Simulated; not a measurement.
Structure of amorphous Si33N44H4 on rock-salt TaN (001) (periodic cell): The frame is taken from a snapshot of dynamics held at 1440 K (mean kinetic temperature of the stretch 1529 K), run with the CHGNet potential and a short-range wall. N atoms were pushed apart under 1.9 Å during the dynamics, to hinder bonds among them. The film was packed at a set density and make-up, and crystal atoms are held in the hot stages. The stretch lasted under a few ps.

```xyz
145
Lattice="8.8344 0.0000 0.0000 0.0000 8.8344 0.0000 0.0000 0.0000 20.9759" Properties=species:S:1:pos:R:3 pbc="T T T"
N      2.4737     0.0020    20.5136
N      0.2768     1.7336     0.4076
N      2.3275     4.5227     0.2586
N      8.5737     6.1857     0.1268
N      6.6892     8.5712     0.5034
N      4.7244     2.2638     0.4396
N      6.8541     4.0004     0.5487
N      4.3630     6.8345     0.5679
N      2.2086     2.2086     2.5086
N      0.0000     0.0000     2.5086
N      2.2086     6.6258     2.5086
N      0.0000     4.4172     2.5086
N      6.6258     2.2086     2.5086
N      4.4172     0.0000     2.5086
N      6.6258     6.6258     2.5086
N      4.4172     4.4172     2.5086
N      2.2086     0.0000     4.7172
N      0.0000     2.2086     4.7172
N      2.2086     4.4172     4.7172
N      0.0000     6.6258     4.7172
N      6.6258     0.0000     4.7172
N      4.4172     2.2086     4.7172
N      6.6258     4.4172     4.7172
N      4.4172     6.6258     4.7172
N      2.5616     2.1278     6.6824
N      8.6325     0.1029     6.9355
N      2.1818     6.6168     7.4982
N      0.0319     4.4596     6.6452
N      6.6069     2.1701     6.8002
N      4.4070     8.6871     7.0023
N      6.6295     6.5956     6.7627
N      4.5016     4.2645     7.1126
Ta     8.7249     8.4804     0.3230
Ta     2.3242     1.9504     0.4126
Ta     0.3584     4.1600     0.3614
Ta     1.9322     6.8444     0.0165
Ta     4.3746     0.1509     0.0988
Ta     6.9359     1.8267     0.3207
Ta     4.5849     4.4066     0.5061
Ta     6.5245     6.4553     0.5364
Ta     0.0000     2.2086     2.5086
Ta     2.2086     0.0000     2.5086
Ta     0.0000     6.6258     2.5086
Ta     2.2086     4.4172     2.5086
Ta     4.4172     2.2086     2.5086
Ta     6.6258     0.0000     2.5086
Ta     4.4172     6.6258     2.5086
Ta     6.6258     4.4172     2.5086
Ta     0.0000     0.0000     4.7172
Ta     2.2086     2.2086     4.7172
Ta     0.0000     4.4172     4.7172
Ta     2.2086     6.6258     4.7172
Ta     4.4172     0.0000     4.7172
Ta     6.6258     2.2086     4.7172
Ta     4.4172     4.4172     4.7172
Ta     6.6258     6.6258     4.7172
Ta     0.0130     2.3918     6.8549
Ta     2.2881     0.1356     7.2809
Ta     0.0116     6.8825     7.2009
Ta     2.2921     4.3039     7.2572
Ta     4.7069     2.2096     7.1897
Ta     6.5957     8.6464     7.6742
Ta     4.3768     6.6791     7.1179
Ta     6.7061     4.4300     7.1921
Si     7.7770     2.5319    17.8792
Si     2.6658     5.0712    15.8683
Si     8.1714     5.5211     9.4226
Si     3.2991     0.6834    18.8611
Si     3.3249     5.4825     9.4634
Si     8.2273     0.4396    15.1768
Si     6.4600     4.3425    15.4705
Si     1.6337     8.7948    13.8116
Si     1.2526     3.0786     9.7591
Si     6.6287     2.6937    13.2380
Si     0.1671     1.3681    12.2068
Si     6.1927     3.9672    10.7759
Si     4.2407     4.6181    14.0931
Si     1.7826     3.7127    18.2841
Si     0.1610     6.1940    15.9004
Si     6.3533     6.9771    14.2039
Si     1.2763     0.4308     9.6333
Si     2.4646     6.0643    12.3905
Si     8.5464     7.1515    12.3326
Si     4.3158     8.7594    12.9315
Si     8.2534     5.8589    19.3202
Si     3.7661     5.8148    18.5632
Si     5.5716     3.2546    18.1813
Si     1.6415     7.3851    17.5455
Si     8.2816     8.3552     9.5097
Si     6.0205     1.1393    10.8580
Si     3.7985     7.6787    10.1898
Si     7.7435     8.2348    18.0023
Si     0.8494     0.7753    17.8673
Si     5.4537     7.1455    17.6904
Si     0.1294     4.3618    12.0890
Si     0.2561     3.1993    15.4318
Si     2.3525     2.5365    13.4382
N      2.7378     6.3341    10.7287
N      0.8286     5.8726    12.6774
N      5.5204     5.6591    14.6085
N      8.2309     4.6780    15.4710
N      1.0648     0.9552    14.9787
N      5.2321     2.7293    11.1041
N      7.1851     1.3707    12.1307
N      0.3408     4.5451    10.4138
N      0.3950     8.6429    12.6690
N      6.7970     0.6840     9.3763
N      0.7718     2.7821    17.2722
N      6.4323     2.4296    19.3576
N      0.7111     2.0830     8.5086
N      2.2677     0.0843    17.4253
N      6.9337     7.0072    12.6132
N      5.1597     3.2084    14.3735
N      6.6000     3.9161    17.0638
N      2.3505     2.1748    19.2050
N      3.0057     7.6891    12.8862
N      0.1004     7.0347    17.8694
N      3.6888     4.7084    12.3840
N      2.8954     4.7418    17.5136
N      6.9283     4.2268     9.0985
N      5.0231     8.5231    11.2203
N      1.9454     3.3085    15.0393
N      7.6608     2.0558    14.6861
N      7.1158     4.3273    12.3975
N      2.9540     3.5317     9.1177
N      1.1138     1.6440    10.8582
N      4.5838     6.4425     9.0159
N      4.7913     8.7604    19.0089
N      4.7561     4.8145    19.3013
N      3.1320     1.0419    13.1167
N      0.7747     2.9881    12.7849
N      8.7462     0.1708    19.1816
N      8.3703     7.0525    10.5467
N      2.8452     8.7189     9.1851
N      2.0925     6.7781    15.7084
N      2.5272     6.8149    18.9021
N      0.4224     4.3482    19.2543
N      6.6412     7.1268    18.8254
N      8.1016     7.5546    14.9267
N      5.2390     8.3311    14.2767
N      7.6969     0.6668    16.9850
H      2.8706     3.8250    12.4381
H      4.4403     2.7384    11.6585
H      5.1459     8.6593    15.2725
H      6.3657     6.8698    11.7454
```

Computed with PBE, scalar-relativistic without spin-orbit coupling (plane waves to 420 eV, PAW). Sampling: a 2×2×1 Γ-centred mesh; Fermi-Dirac width 0.1 eV; no spin polarisation.

What static pressure (without the ions' kinetic part) does the frame have on this sampling and cutoff?

3.12 GPa

Predict the force on each atom.


| atom | Fx | Fy | Fz |
|---|---|---|---|
| N1 | -0.73 | 0.54 | -1.08 |
| N2 | -1.54 | 2.11 | -0.28 |
| N3 | 1.31 | -0.15 | 0.95 |
| N4 | 1.61 | 0.71 | -1.31 |
| N5 | -1.56 | -0.05 | -2.26 |
| N6 | -1.19 | -0.88 | -0.65 |
| N7 | -0.55 | 1.27 | -0.91 |
| N8 | -0.59 | -0.14 | -2.06 |
| N9 | 0.33 | -0.05 | 0.63 |
| N10 | 0.04 | -0.11 | 0.03 |
| N11 | 0.16 | -0.17 | -0.29 |
| N12 | -0.06 | -0.02 | -0.42 |
| N13 | 0.18 | -0.34 | -0.56 |
| N14 | 0.22 | -0.12 | -0.48 |
| N15 | 0.04 | -0.08 | 1.46 |
| N16 | -0.19 | -0.19 | 2.12 |
| N17 | -0.09 | 0.23 | 0.55 |
| N18 | -0.02 | -0.06 | -0.08 |
| N19 | -0.08 | -0.01 | 1.12 |
| N20 | 0.15 | 0.06 | 0.32 |
| N21 | -0.05 | 0.15 | 1.26 |
| N22 | 0.07 | -0.07 | 1.35 |
| N23 | 0.03 | 0.15 | 1.49 |
| N24 | 0.00 | 0.01 | 1.20 |
| N25 | -0.15 | 0.60 | 1.18 |
| N26 | -0.13 | 0.43 | -1.75 |
| N27 | -0.63 | -0.43 | -1.76 |
| N28 | 0.50 | 1.21 | 3.16 |
| N29 | 2.35 | -0.36 | 1.10 |
| N30 | 1.33 | 1.97 | 0.27 |
| N31 | -0.10 | 0.61 | 1.70 |
| N32 | 0.29 | 0.97 | -1.10 |
| Ta33 | 2.46 | 2.34 | -0.85 |
| Ta34 | 0.05 | 1.62 | -1.91 |
| Ta35 | -1.75 | -1.29 | 0.63 |
| Ta36 | 2.60 | -1.14 | 0.53 |
| Ta37 | 3.31 | -2.28 | 1.16 |
| Ta38 | -0.89 | 3.06 | -0.51 |
| Ta39 | -0.64 | -0.29 | -4.23 |
| Ta40 | -0.34 | 0.09 | -2.43 |
| Ta41 | 0.58 | 0.09 | 0.39 |
| Ta42 | -0.05 | -0.43 | -0.01 |
| Ta43 | 0.44 | -0.30 | -1.04 |
| Ta44 | -0.03 | 0.32 | -0.38 |
| Ta45 | 0.30 | -0.25 | 0.32 |
| Ta46 | -0.16 | 0.09 | 2.04 |
| Ta47 | -0.21 | -0.35 | 1.54 |
| Ta48 | 0.23 | 0.07 | 0.56 |
| Ta49 | -0.22 | -0.21 | 0.50 |
| Ta50 | 0.04 | 0.16 | -1.31 |
| Ta51 | 0.22 | 0.08 | -2.68 |
| Ta52 | 0.01 | -0.03 | 1.48 |
| Ta53 | 0.01 | -0.10 | 0.71 |
| Ta54 | 0.18 | -0.39 | -0.95 |
| Ta55 | 0.03 | -0.04 | 0.25 |
| Ta56 | -0.24 | -0.03 | -0.71 |
| Ta57 | -2.59 | -1.90 | -2.12 |
| Ta58 | 0.11 | -2.11 | -2.13 |
| Ta59 | 0.37 | -1.46 | 0.29 |
| Ta60 | 1.09 | 1.29 | -1.87 |
| Ta61 | -2.88 | -0.04 | -1.23 |
| Ta62 | -0.32 | 1.37 | -3.33 |
| Ta63 | -0.53 | -1.77 | -3.49 |
| Ta64 | -0.85 | -0.36 | -2.17 |
| Si65 | 0.00 | -0.11 | 1.13 |
| Si66 | 0.80 | -1.86 | -3.38 |
| Si67 | 1.25 | 2.20 | 0.29 |
| Si68 | -2.81 | 0.43 | -1.07 |
| Si69 | -1.75 | -5.94 | -1.39 |
| Si70 | 0.16 | 2.01 | 1.36 |
| Si71 | -1.37 | -0.32 | -2.91 |
| Si72 | 5.78 | -1.76 | -1.64 |
| Si73 | 0.99 | 0.90 | 1.14 |
| Si74 | 0.36 | 0.52 | 1.80 |
| Si75 | -2.81 | 2.61 | -1.45 |
| Si76 | 2.51 | 5.12 | -0.55 |
| Si77 | -0.42 | 0.67 | 0.46 |
| Si78 | -0.02 | -2.09 | 3.02 |
| Si79 | -0.29 | 2.21 | -2.02 |
| Si80 | 1.62 | 4.16 | -0.75 |
| Si81 | 2.22 | 3.07 | 0.36 |
| Si82 | 2.80 | 2.58 | -0.64 |
| Si83 | 0.11 | -0.45 | -2.72 |
| Si84 | 0.21 | -2.17 | -1.12 |
| Si85 | -0.06 | -0.21 | -1.17 |
| Si86 | 0.36 | 0.59 | -2.22 |
| Si87 | -5.86 | 1.69 | 3.34 |
| Si88 | 7.00 | -2.26 | -0.77 |
| Si89 | -3.21 | -2.10 | -0.41 |
| Si90 | 0.28 | -1.78 | 0.35 |
| Si91 | 0.96 | 0.68 | 0.15 |
| Si92 | -3.46 | -2.00 | 3.94 |
| Si93 | -0.72 | 6.27 | 1.50 |
| Si94 | -2.43 | 1.79 | -1.19 |
| Si95 | -2.63 | 1.27 | 0.65 |
| Si96 | 1.52 | -2.88 | -0.76 |
| Si97 | -0.28 | 0.26 | 2.73 |
| N98 | 0.14 | 2.16 | -0.69 |
| N99 | -1.13 | -1.18 | 1.48 |
| N100 | 1.57 | -2.20 | 2.82 |
| N101 | 0.48 | 1.94 | -0.94 |
| N102 | -1.00 | -1.52 | 1.05 |
| N103 | 0.30 | -4.48 | -1.39 |
| N104 | 0.01 | 1.35 | 0.02 |
| N105 | 2.34 | -3.65 | -0.80 |
| N106 | 1.01 | -0.78 | 0.57 |
| N107 | 0.51 | -0.42 | 1.13 |
| N108 | -4.65 | -3.12 | -2.50 |
| N109 | 3.81 | -0.51 | -2.39 |
| N110 | 1.14 | -1.25 | 3.09 |
| N111 | 1.22 | 1.28 | -0.03 |
| N112 | -1.55 | -0.31 | 0.25 |
| N113 | 3.42 | -1.24 | -0.45 |
| N114 | 1.24 | -1.56 | 1.80 |
| N115 | 0.20 | 0.97 | -1.03 |
| N116 | -3.28 | -4.07 | 1.40 |
| N117 | -2.30 | -4.53 | -2.85 |
| N118 | -1.73 | 0.32 | 1.85 |
| N119 | -0.92 | -1.73 | -1.21 |
| N120 | -1.02 | 0.06 | 3.63 |
| N121 | -1.46 | 1.20 | 1.06 |
| N122 | 0.45 | 2.57 | 0.54 |
| N123 | 0.41 | 2.00 | -0.28 |
| N124 | 1.00 | -2.92 | -1.54 |
| N125 | -1.40 | 2.29 | 1.66 |
| N126 | 1.46 | 0.55 | -1.56 |
| N127 | 1.43 | 2.45 | 2.44 |
| N128 | -0.72 | 0.56 | 0.66 |
| N129 | 2.77 | -4.09 | 2.83 |
| N130 | -3.34 | 5.01 | 1.52 |
| N131 | -0.43 | -1.79 | 0.81 |
| N132 | 0.05 | 1.14 | 0.79 |
| N133 | -0.87 | -2.26 | 0.39 |
| N134 | -0.23 | 0.70 | 1.62 |
| N135 | -3.92 | -1.67 | 2.36 |
| N136 | -2.40 | 0.23 | 2.37 |
| N137 | -0.84 | 1.22 | -0.63 |
| N138 | 4.49 | -1.70 | 2.53 |
| N139 | -1.73 | -2.82 | 0.87 |
| N140 | 2.05 | 0.67 | 1.56 |
| N141 | 1.99 | 3.24 | -3.25 |
| H142 | 1.77 | 0.93 | -0.40 |
| H143 | -2.45 | 0.28 | 0.80 |
| H144 | -0.50 | -0.03 | -1.19 |
| H145 | 0.54 | 0.06 | 1.18 |
(forces in eV/Å)
